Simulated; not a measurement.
Base system: a 16-atom supercell of TiAl3 (space group I4/mmm, No. 139; a = 3.846 Å, c = 8.620 Å) at its relaxed geometry.

All numbers come from PBE (PAW; 420 eV plane waves; scalar-relativistic without spin-orbit coupling).

For the base:

- Mean distance from the defect site to its nearest host atoms: 2.72 Å
- Pressure: 0.0 GPa

One thing is altered: a neutral Al vacancy on the 2b site (the Al that shares its layer with Ti), atoms relaxed at fixed cell, starting from a slightly rattled geometry.

Question: What happens to the largest displacement of a host atom from its site in the perfect cell?

Answer: The largest displacement of a host atom from its site in the perfect cell amounts to 0.01 Å.

Question: What happens to the mean distance from the defect site to its nearest host atoms?

Answer: The mean distance from the defect site to its nearest host atoms is still 2.72 Å. The cell forces this: each of these Ti atoms sits midway between two periodic copies of the vacancy, so symmetry holds it in place.

Question: Estimate the effect on the pressure.

Answer: The pressure goes from zero to -1.2 GPa.

In so small a cell the defect repeats every few ångströms: this is an ordered compound, not a dilute defect. The final runs are not spin-polarised. The defect cell is not spin-polarised.
